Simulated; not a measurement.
**Worked sum: energy of one form of Ge over another**

This concerns the energy of one form of Ge over another. The value is E(A) − E(B), in meV per atom.

A: Ge (P-6m2), 20 atoms in the cell; this is a structure built by hand that this text hasn't matched to a measured one.
```xyz
20
Lattice="4.0657 0.0000 0.0000 -2.0328 3.5210 0.0000 0.0000 0.0000 33.3929" Properties=species:S:1:pos:R:3 pbc="T T T"
Ge     0.0000     0.0000    32.1403
Ge     0.0000     0.0000     1.2526
Ge     0.0000     2.3473     2.0911
Ge     0.0000     2.3473     4.5967
Ge     0.0000     0.0000     5.4343
Ge     0.0000     0.0000     7.9393
Ge     0.0000     2.3473     8.7765
Ge     0.0000     2.3473    11.2855
Ge     0.0000     0.0000    12.1192
Ge     0.0000     0.0000    14.6060
Ge     2.0328     1.1737    15.4402
Ge     2.0328     1.1737    17.9528
Ge     0.0000     0.0000    18.7870
Ge     0.0000     0.0000    21.2737
Ge     0.0000     2.3473    22.1075
Ge     0.0000     2.3473    24.6164
Ge     0.0000     0.0000    25.4536
Ge     0.0000     0.0000    27.9586
Ge     0.0000     2.3473    28.7962
Ge     0.0000     2.3473    31.3018
```

B: Ge (P6₃/mmc), 4 atoms in the cell; this is a cell from a database of computed structures that this text hasn't matched to a measured one.
```yaml
crystal:
  lattice:
    - [4.05759, 0.00000, 0.00000]
    - [-2.02879, 3.51397, 0.00000]
    - [0.00000, 0.00000, 6.69223]
  atoms:
    - { symbol: Ge, position: [0.66667, 0.33333, 0.06280] }
    - { symbol: Ge, position: [0.33333, 0.66667, 0.93720] }
    - { symbol: Ge, position: [0.33333, 0.66667, 0.56280] }
    - { symbol: Ge, position: [0.66667, 0.33333, 0.43720] }
```

Method: PAW, neutral cells at 0 K with nuclei at rest, on structures from PBE. The program runs with its PAW set soft_1. Larger cells are relaxed from a start prepared with the learned potential CHGNet, on a coarser mesh till forces fall under 0.03 eV/Å, which some starts already meet. A dispersion term (D3(BJ), or D4 for r2SCAN) was computed beside these levels and is taken off wherever the name lacks it.

Total energies of the cells in eV, at zero smearing width. They compare only within one column; the weights balance every element.

| cell | atoms | weight | PBE |
|---|---|---|---|
| A: Ge (P-6m2) | 20 | +1 | -85899.51532 |
| B: Ge (P6₃/mmc) | 4 | −5 | -17179.89033 |

PBE: (-85899.51532) − 5 × (-17179.89033) = -0.064 eV; dividing by 20 atoms gives -3 meV/atom.
